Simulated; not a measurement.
```yaml
crystal:
  lattice:
    - [3.28228, 0.00000, 0.00000]
    - [-1.64114, 2.84254, 0.00000]
    - [0.00000, 0.00000, 24.69000]
  atoms:
    - { symbol: Se, position: [0.66667, 0.33333, 0.36810] }
    - { symbol: Mo, position: [0.33333, 0.66667, 0.43591] }
    - { symbol: Se, position: [0.66667, 0.33333, 0.50362] }
    - { symbol: Ga, position: [0.66667, 0.33333, 0.62927] }
    - { symbol: N, position: [0.33333, 0.66667, 0.63054] }
```

Levels used, each named beside its values: PBE+D3(BJ) (plane waves to 420 eV, PAW); PBE+D3(BJ) with spin-orbit coupling (plane waves to 420 eV, PAW); HSE06 (plane waves to 420 eV, PAW). Geometries and values that name no level are of the first. Values not marked SOC have no spin–orbit coupling; the runs are not spin-polarised; PBE gaps are too small against experiment. Its k-point mesh 12×12×1, Fermi–Dirac width 0.01 eV. HSE06 ran on meshes of its own (9×9×1); its edges and gaps are taken over the mesh and over extra points off it, mostly where PBE has its edges. A dipole correction is on.

**Question.** Name the layers and their stacking, and give its binding, gap and band alignment.

**Answer.** GaN-ML (1×1) on MoSe2 (1×1), started at antiparallel, no shift (MoSe2 trigonal-prismatic (1H); with Se of the lower layer towards Ga/N of the upper; facing Ga atop Se, held by symmetry; GaN-ML a predicted or substrate-bound sheet, here free; layers strained to one cell).
- step of the vacuum level across the stack (top less bottom) = +0.33 eV
- in-plane strain of GaN-ML against the same sheet relaxed alone = +2.3 %
- interaction energy of the frozen layers = -28.7 meV/Å²
- interaction energy without the D3 term at this geometry = +0.2 meV/Å²
- PBE gap over the mesh and listed points off it = 1.40 eV, direct
- valence and conduction edges under the vacuum level of the lower face = 5.13 and 3.73 eV
- HSE06 gap at the same geometry = 2.01 eV
- PBE+SOC gap at the same geometry = 1.38 eV
- valence and conduction offsets, upper less lower, from the shift of the potential inside the sheets = +0.20 and +0.39 eV
- pair of offsets from the separate layers' vacuum levels = +0.05 and +0.25 eV
- alignment of the rigid sheets, which mixing between the layers can blur = type II (staggered)
